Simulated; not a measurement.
# (SrO)14/(LiCl)2 rock salt (110) superlattice on LiCl

A (110) superlattice of 14 layers of SrO and 2 of LiCl (both in the rock salt type), in-plane lattice that of LiCl; the cell holds Sr14O14Li2Cl2.

Computed with PBE (plane waves to 420 eV, PAW). No spin–orbit coupling; PBE gaps are too small against experiment. Its k-point mesh 7×5×1, Fermi–Dirac width 0.01 eV.

The period is 29.79 Å, the in-plane lattice vector is 3.642 Å and the strain of bulk SrO held on this lattice, in plane and along the normal is -0.87 %, then +0.55 %. The PBE gap of the superlattice over the mesh and listed points off it is 3.24 eV.

```yaml
crystal:
  lattice:
    - [3.64160, 0.00000, 0.00000]
    - [0.00000, 5.15000, 0.00000]
    - [0.00000, 0.00000, 29.79318]
  atoms:
    - { symbol: Sr, position: [0.00000, 0.00000, 0.00618] }
    - { symbol: O, position: [0.00000, 0.50000, 0.00567] }
    - { symbol: Sr, position: [0.50000, 0.50000, 0.06540] }
    - { symbol: O, position: [0.50000, 0.00000, 0.06527] }
    - { symbol: Sr, position: [0.00000, 0.00000, 0.12857] }
    - { symbol: O, position: [0.00000, 0.50000, 0.12881] }
    - { symbol: Sr, position: [0.50000, 0.50000, 0.19001] }
    - { symbol: O, position: [0.50000, 0.00000, 0.18981] }
    - { symbol: Sr, position: [0.00000, 0.00000, 0.25221] }
    - { symbol: O, position: [0.00000, 0.50000, 0.25237] }
    - { symbol: Sr, position: [0.50000, 0.50000, 0.31408] }
    - { symbol: O, position: [0.50000, 0.00000, 0.31396] }
    - { symbol: Sr, position: [0.00000, 0.00000, 0.37611] }
    - { symbol: O, position: [0.00000, 0.50000, 0.37621] }
    - { symbol: Sr, position: [0.50000, 0.50000, 0.43805] }
    - { symbol: O, position: [0.50000, 0.00000, 0.43795] }
    - { symbol: Sr, position: [0.00000, 0.00000, 0.50007] }
    - { symbol: O, position: [0.00000, 0.50000, 0.50019] }
    - { symbol: Sr, position: [0.50000, 0.50000, 0.56194] }
    - { symbol: O, position: [0.50000, 0.00000, 0.56178] }
    - { symbol: Sr, position: [0.00000, 0.00000, 0.62414] }
    - { symbol: O, position: [0.00000, 0.50000, 0.62434] }
    - { symbol: Sr, position: [0.50000, 0.50000, 0.68558] }
    - { symbol: O, position: [0.50000, 0.00000, 0.68534] }
    - { symbol: Sr, position: [0.00000, 0.00000, 0.74875] }
    - { symbol: O, position: [0.00000, 0.50000, 0.74888] }
    - { symbol: Sr, position: [0.50000, 0.50000, 0.80797] }
    - { symbol: O, position: [0.50000, 0.00000, 0.80848] }
    - { symbol: Li, position: [0.00000, 0.00000, 0.85634] }
    - { symbol: Cl, position: [0.00000, 0.50000, 0.88209] }
    - { symbol: Li, position: [0.50000, 0.50000, 0.95781] }
    - { symbol: Cl, position: [0.50000, 0.00000, 0.93207] }
```
